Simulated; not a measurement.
**Worked sum: energy of the reaction between neutral defects in Si (diamond, Fd-3m)**

Subject: the energy of the reaction between neutral defects in Si (diamond, Fd-3m). Reaction: 5/6 cell B + 32/3 Si (diamond) → cell A. A negative value means that the right-hand side lies lower.

A: a supercell of 64 sites of Si (diamond, Fd-3m) with three times Ga on a Si site (3 Si at 2.40 Å and 1 Ga at 2.56 Å); Ga on a Si site (4 Ga at 2.56 Å) and more; the closest two of these centres are 2.6 Å apart, the farthest 4.2 Å; an odd number of electrons; spin state with PBE: no moments.

B: a supercell of 64 sites of Si (diamond, Fd-3m) with Ga on a Si site (4 Si at 2.40–2.46 Å); Ga on a Si site (4 Si at 2.40–2.43 Å); Ga on a Si site (4 Si at 2.40–2.42 Å); Ga on a Si site (3 Si at 2.39–2.42 Å) and more; the closest two of these centres are 2.7 Å apart, the farthest 7.6 Å; spin state with PBE: run without spin.

The program with PAW potentials; structures come from PBE relaxations, nuclei static, no net charge. The program runs with its default PAW set. Other levels take these structures. The lattices are those relaxed with PBE, so at other levels the solids can be strained, which adds to the spread. Larger cells are relaxed from a start prepared with the learned potential CHGNet till forces fall under 0.03 eV/Å, which some starts already meet. A dispersion term (D3(BJ), or D4 for r2SCAN) was computed beside these levels and is taken off wherever the name lacks it. The PAW files were made for PBE and serve at the other functionals too. Space groups of crystals are read within 0.01 Å. The state moves with the level: A has a net moment of 0.2 μB with r2SCAN and 0.0 μB with PBE.

Total energies of the cells in eV, at zero smearing width. They compare only within one column; the weights balance every element.

```tsv
cell	atoms	weight	r2SCAN	PBEsol
A: Si:5 Ga_Si	64	+1	-56653.56043	-55381.31353
B: Si:6 Ga_Si	64	−5/6	-59803.54890	-58501.92672
Si (diamond)	64	−1/6	-40900.05066	-39775.19913
```

r2SCAN: (-56653.56043) − 5/6 × (-59803.54890) − 1/6 × (-40900.05066) = -0.595 eV.

PBEsol: (-55381.31353) − 5/6 × (-58501.92672) − 1/6 × (-39775.19913) = -0.508 eV.

What follows from the r2SCAN value: Per mole of the reaction as written, -0.595 eV × 96.485 = -57.4 kJ.
